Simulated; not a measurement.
Consider GaSb in the zinc blende structure (space group F-43m, No. 216; a = 6.2141 Å).

(Cell as relaxed with PBE.)

Levels (PAW, earlier PAW set): PBE (420 eV, scalar-relativistic without spin-orbit coupling); PBEsol (420 eV, no spin-orbit coupling).

Each level relaxes its own structure.

| base | PBE | PBEsol |
|---|---|---|
| volume per atom | 29.99 Å³ | 28.54 Å³ |
| lattice parameter a | 6.214 Å | 6.112 Å |
| band gap | zero | zero |

The change: the cell is scaled by 0.9617 in all directions; the atoms relax in the strained cell.

| quantity | PBE | PBEsol |
|---|---|---|
| energy relative to the base (free energy F) | +64 meV/atom | (withheld) |
| band gap | 0.55 eV | (withheld) |
| electron mass | 0.031 mₑ (at Γ) | (withheld) |

Task: Predict the PBEsol column.

Result: 
- energy relative to the base (free energy F), PBEsol: +70 meV/atom
- band gap, PBEsol: 0.62 eV
- electron mass, PBEsol: 1.7 mₑ along k, 0.087 mₑ across (at L)

PBE's energy relative to the base lies 5.9 meV/atom below PBEsol's; PBE's band gap lies 0.065 eV below PBEsol's. Neither level is exact; PBEsol is the comparison here, not a measurement.

Spin-orbit coupling, missing from the scalar runs, can matter with Sb. Masses are band curvatures over ±0.01 Å⁻¹ around the edge. Along k means along the line from Γ to the band edge. Whether these cells are dynamically stable was not tested. All final runs are without spin polarisation. The zero or small gap of GaSb can change with the level of theory.
